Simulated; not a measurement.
Here is the system:

```xyz
6
Lattice="4.5238 0.0000 0.0000 -2.2619 3.9177 0.0940 0.0000 0.2463 10.2615" Properties=species:S:1:pos:R:3 pbc="T T T"
Cd    -1.0966     2.1425     6.8885
Cd     1.1653     1.9394     0.0465
Cd     2.1994     0.0821     3.4205
Te    -1.1168     2.0100     1.7581
Te     1.1452     2.0719     5.1769
Te     2.2273     0.2052     8.5513
```

No spin polarisation.

A single point on CdTe with a change (tensor shear ε_yz = +2.40 %), its geometry relaxed with PBEsol.

Computed with an electronic-structure code, r2SCAN, PAW, cutoff 500 eV, without spin-orbit coupling. Settings: 9×9×4 k-points, 0.05 eV Fermi–Dirac smearing.

Task: Predict the width of the top valence band, gap character and pressure.

Result: The width of the top valence band comes out as 1.27 eV and the gap character is indirect, A → Γ. The pressure is 1.89 GPa.

Single points use the geometry relaxed with PBEsol. Spin-orbit coupling, missing from the scalar runs, can matter with Te. The cells carry an imposed strain or load. No phonon test of stability was made. The cell was made from CdTe (space group P3_121, No. 152; a cell from a computed database, its experimental status unchecked) by this change: tensor shear ε_yz = +2.40 %. This is not the structure that CdTe has at room temperature and ambient pressure.
